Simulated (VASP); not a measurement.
## BP: energy against volume

BP (zinc blende, F-43m, 11.746 Å³/atom and stress up to 0.01 GPa in the relaxed cell, cube axes along x, y and z) under an equal strain ε along all three axes. PBE in VASP (plane waves, PAW), 600 eV, 12×12×12 Γ-centred mesh, Gaussian smearing 0.05 eV; ions are relaxed, or left where forces stay under 0.02 eV/Å, within the symmetry of each cell.

Here V stands for volume and E for E less E0.

```csv
volume (Å³/atom),E less E0 (meV/atom),pressure (GPa)
11.0550,22.87,11.01
11.2251,12.73,8.01
11.3969,5.62,5.17
11.5705,1.41,2.51
11.7458,0.00,0.00
11.9229,1.26,-2.35
12.1017,5.09,-4.57
12.2823,11.37,-6.64
12.4647,20.01,-8.59
12.8349,?,?
```

Q: Using the third-order Birch-Murnaghan form, a cubic in V^(-2/3), estimate the missing E at V = 12.8349 from the other rows, showing the fit.

A: With u = V^(-2/3) - 0.194, the rows have u = 0.007509, 0.005468, 0.003458, 0.001478, -0.000471, -0.002393, -0.004285, -0.006149, -0.007986. Least squares gives E = 0.094 + 366.45·u + 356628·u² - 194848·u³. Residuals (row less fit): -0.002, 0.001, 0.002, -0.004, -0.001, -0.002, 0.003, 0.000, -0.001; standard error 0.003 (degrees of freedom: 5). Its minimum lies at u = -0.000514, so V0 = (0.193486)^(-3/2) = 11.75. There d²E/du² = 713900 and d³E/du³ = -1169000, so B0 = (4/9) × 11.75^(-7/3) × 713900 × 0.160218 = 162 GPa (the last factor turns the table's units into GPa), and B0' = 4 + (2/3) × 0.193486 × (-1169000)/713900 = 3.8. B0' rests on the cubic coefficient alone and has a standard error well under 0.1 from these residuals. At the withheld row, u = -0.011580, so E = 0.094 + 366.45 × (-0.011580) + 356628 × (-0.011580)² - 194848 × (-0.011580)³ = 43.976 meV/atom. The calculation gives 43.94 meV/atom, 0.036 meV/atom below the prediction (0.1 % of the range of E in the table). The row lies outside the fitted rows, so this is an extrapolation. The scatter of the fitted rows lies at the last printed digit.

Other structures, which can take over under pressure, weren't tried. The same form fitted to the pressure column gives B0' = 3.8; series where the two differ by over 0.4 aren't shown. Rows are the converged runs of the series near zero and its far end, less any whose ions stayed unrelaxed beside relaxed ones; series whose fitted rows scatter by over a few per cent of the range, as at a crossing or softening among them, aren't shown in this form.
